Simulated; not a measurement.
Response to strain in KZnF3

Consider KZnF3 in the cubic perovskite structure (space group Pm-3m, No. 221; a = 4.127 Å). Axes: x, y, z lie along the cube axes.

Strains are applied to the cell and any free atomic positions relax.

Method: DFT with PBE, PAW potentials and a 420 eV plane-wave cutoff, no spin-orbit coupling.

Notes on the quantities. pressure: mean of the normal stresses, compression positive.

```tsv
case	band gap	gap character	smallest direct gap	pressure
base	3.71 eV	–	5.22 eV	0.01 GPa
uniaxial strain ε_zz = +0.60 %	3.68 eV	indirect, A → Γ	5.18 eV	-0.40 GPa
uniaxial strain ε_zz = +1.20 %	3.65 eV	indirect, A → Γ	5.13 eV	-0.79 GPa
uniaxial strain ε_zz = +1.80 %	3.63 eV	indirect, A → Γ	5.07 eV	-1.16 GPa
uniaxial strain ε_zz = +2.40 %	3.60 eV	indirect, A → Γ	5.02 eV	-1.51 GPa
uniaxial strain ε_zz = +3.00 %	3.57 eV	indirect, M → Γ	4.97 eV	-1.84 GPa
```

No phonon test of stability was made. Many cubic perovskites are stable only at high temperature; tilts and polar distortions were not tested. k-point labels follow each cell's own Brillouin zone.
